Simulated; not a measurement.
Fe2Si (P-3m1, No. 164; start mp-22787), treated with PBE-D3(BJ) (plane waves, PAW).

Run with plane-wave cutoff 500 eV, spin-polarised start, scalar-relativistic PAW data made under PBE.

Cell (relaxed at this level):

```cif
data_Fe4Si2
_chemical_formula_sum 'Fe4 Si2'
_space_group_name_H-M_alt 'P 1'
_space_group_IT_number 1
_cell_length_a 3.89020
_cell_length_b 3.89020
_cell_length_c 4.78582
_cell_angle_alpha 90.000
_cell_angle_beta 90.000
_cell_angle_gamma 120.000
loop_
_space_group_symop_operation_xyz
  'x, y, z'
loop_
_atom_site_label
_atom_site_type_symbol
_atom_site_fract_x
_atom_site_fract_y
_atom_site_fract_z
_atom_site_occupancy
Fe1 Fe 0.33333 0.66667 0.67772 1
Fe2 Fe 0.66667 0.33333 0.32228 1
Fe3 Fe 0.00000 0.00000 0.50000 1
Fe4 Fe 0.00000 0.00000 0.00000 1
Si1 Si 0.66667 0.33333 0.82055 1
Si2 Si 0.33333 0.66667 0.17945 1
```

Give the computed magnetic moment (largest site, within a sphere).


magnetic moment (largest site, within a sphere): 2.53 μB

Note: the run started with the moment of Fe4 opposed to those of the other Fe atoms, but ended with all Fe moments parallel (Fe4 at only 0.19 μB); other magnetic orders were not searched, so a lower state may exist; the relaxation could not lower the start's symmetry, so the cell can be a saddle point above a distorted one.

Moments are spin moments.

The result took very roughly 9 core-minutes.

A start named mp-… is a Materials Project structure, which can be a computed phase never made.
